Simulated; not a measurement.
## Short convergence ladders for Ca₃BiN (Pm-3m, 5 atoms in the cell)

```yaml
crystal:
  lattice:
    - [4.91505, 0.00000, 0.00000]
    - [0.00000, 4.91505, 0.00000]
    - [0.00000, 0.00000, 4.91505]
  atoms:
    - { symbol: Ca, position: [0.50000, 0.00000, 0.50000] }
    - { symbol: Ca, position: [0.00000, 0.50000, 0.50000] }
    - { symbol: Ca, position: [0.50000, 0.50000, 0.00000] }
    - { symbol: Bi, position: [0.00000, 0.00000, 0.00000] }
    - { symbol: N, position: [0.50000, 0.50000, 0.50000] }
```

Base method: LDA (PW92), default PAW files made with PBE (plane waves).

Base settings: basis.ecutwfc = 420 eV; kpoints.mp_grid.grid = 5 5 5; hamiltonian.xc = lda; hamiltonian.pseudopotentials = {kind: paw} (the program's default PAW files); scf.occupations.method = fermi_dirac; scf.occupations.width = 0.02 eV.

Core times come from one kind of shared machine, to one figure; runs under 30 s give none.

**Zone-centre phonons against the cutoff**

In this ladder: scf.occupations.method = fixed; scf.occupations.width = default; phonons.method = dfpt; phonons.dielectric = true; phonons.rigid_motions = translations.

The mesh stays at the base's, so the ladder's end is converged at best in this setting alone.

Frequencies are those of the unrelaxed cell, without the LO-TO term of polar crystals.

Only quantities that move along the ladder and can be compared are tabulated.

ε∞ and Born charges come from denser meshes that the program picks itself.

| basis.ecutwfc | highest zone-centre frequency (cm⁻¹) | lowest optical frequency (cm⁻¹) | largest Born charge (mean of the diagonal) (e) | mean ε∞ | core time / last (rough) |
|---|---|---|---|---|---|
| 210 eV | 248.5 | 78.4 | 4.395 | 13.573 | 0.5 |
| 250 eV | 280.4 | 68.8 | 4.300 | 13.071 | 0.6 |
| 295 eV | 287.8 | 88.0 | 4.330 | 13.083 | 0.4 |
| 355 eV | 271.8 | 82.8 | 4.325 | 13.101 | 0.4 |
| 420 eV | 273.2 | 83.2 | 4.328 | 13.105 | 0.5 |
| 630 eV | 273.2 | 83.2 | 4.328 | 13.104 | 1 |

Coarsest basis.ecutwfc that holds the highest zone-centre frequency within 1 cm⁻¹ of the last step, with all finer ones: 420 eV; the step before is off by 1.4 cm⁻¹.

Coarsest basis.ecutwfc that holds the lowest optical frequency within 10 cm⁻¹ of the last step, with all finer ones: 295 eV, at about 0.4 of the last step's time; the step before is off by 14 cm⁻¹.

Coarsest basis.ecutwfc that holds the largest Born charge (mean of the diagonal) within 0.005 e of the last step, with all finer ones: 295 eV, at about 0.4 of the last step's time; the step before is off by 0.028 e.

**The force threshold of a relaxation**

On Ca3BiN (P4mm, 5 atoms in the cell): one atom moved by 0.15 angstrom.

In this ladder: relax = atoms.

The mesh stays at the base's, so the ladder's end is converged at best in this setting alone.

Only quantities that move along the ladder and can be compared are tabulated.

| relax.f_tol | largest force left (eV/Å) | relaxation steps |
|---|---|---|
| 0.2 eV/Å | 0.0080 | 4 |
| 0.1 eV/Å | 0.0076 | 4 |
| 0.05 eV/Å | 0.0074 | 5 |
| 0.03 eV/Å | 0.0072 | 5 |
| 0.02 eV/Å | 0.0072 | 5 |
| 0.01 eV/Å | 0.0071 | 5 |
| 0.005 eV/Å | 0.0002 | 6 |
| 0.001 eV/Å | 0.0002 | 7 |

Coarsest relax.f_tol that holds the largest force left within 0.005 eV/Å of the last step, with all finer ones: 0.005 eV/Å; the step before is off by 0.0070 eV/Å.

**The dielectric constant against shifted meshes**

In this ladder: scf.occupations.method = fixed; scf.occupations.width = default; kpoints.mp_grid.shift = 0.5 0.5 0.5; dielectric = true; dielectric.field_mesh = kpoints.

Only quantities that move along the ladder and can be compared are tabulated.

| kpoints.mp_grid.grid | largest Born charge (mean of the diagonal) (e) | mean ε∞ | core time / last (rough) |
|---|---|---|---|
| 2 2 2 | 4.130 | 9.012 | – |
| 3 3 3 | 4.310 | 10.446 | – |
| 4 4 4 | 4.331 | 11.243 | – |
| 5 5 5 | 4.331 | 11.749 | – |
| 7 7 7 | 4.329 | 12.343 | 0.3 |
| 10 10 10 | 4.328 | 12.743 | 0.6 |
| 12 12 12 | 4.327 | 12.878 | 1 |

Coarsest kpoints.mp_grid.grid that holds the largest Born charge (mean of the diagonal) within 0.01 e of the last step, with all finer ones: 4 4 4; the step before is off by 0.017 e.

Coarsest kpoints.mp_grid.grid that holds the mean ε∞ within 0.5 of the last step, with all finer ones: 10 10 10; the step before is off by 0.54.

The dielectric constant is not shown to be converged to 2 % within this ladder.

On the base run: the starting cell comes from a database of computed structures (which also holds hypothetical and non-ambient phases and stackings), without a prior relaxation at this level. Its lattice was rescaled by up to half a per cent. In the base run, with a pressure of about -5 GPa the cell is away from its equilibrium volume at this level.

Keys are those of the program.
